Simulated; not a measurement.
Worked sum: formation energy of AlP (distorted rock salt, Immm) from the elements

We look at the formation energy of AlP (distorted rock salt, Immm) from the elements. Reaction: P (black phosphorus) + Al (fcc) → AlP (distorted rock salt). The sign is products less reactants. The value is per atom of the solid.

AlP (distorted rock salt, Immm), 8 atoms in the cell; this is a structure built by hand that this text hasn't matched to a measured one. Conventional cell: a = 3.538 Å, b = 3.548 Å, c = 5.002 Å, α = β = γ = 90.00°.

Method: PAW, neutral cells at 0 K with nuclei at rest, on structures from PBE+D3(BJ). The program runs with its default PAW set. Other levels take these structures. The lattices are those relaxed with PBE+D3(BJ), so at other levels the solids can be strained, which adds to the spread. The PAW files were made for PBE and serve at the other functionals too. Space groups of crystals are read within 0.01 Å.

Total energies of the cells in eV, at zero smearing width. They compare only within one column; the weights balance every element.

```json
[
 {"cell": "AlP (distorted rock salt)", "atoms": "8", "weight": "+1", "PBE+D3(BJ)": "-5178.62226", "RPBE": "-5199.92963"},
 {"cell": "P (black phosphorus)", "atoms": "4", "weight": "−1", "PBE+D3(BJ)": "-3024.16021", "RPBE": "-3035.41483"},
 {"cell": "Al (fcc)", "atoms": "1", "weight": "−4", "PBE+D3(BJ)": "-537.84798", "RPBE": "-540.42815"}
]
```

PBE+D3(BJ): (-5178.62226) − (-3024.16021) − 4 × (-537.84798) = -3.070 eV; dividing by 8 atoms gives -0.38 eV/atom.

RPBE: (-5199.92963) − (-3035.41483) − 4 × (-540.42815) = -2.802 eV; dividing by 8 atoms gives -0.35 eV/atom.

What follows from the PBE+D3(BJ) value: A formula unit of AlP has 2 atoms, so it forms with -0.3838 × 2 = -0.768 eV, or -74.1 kJ/mol at 96.485 kJ/mol per eV.
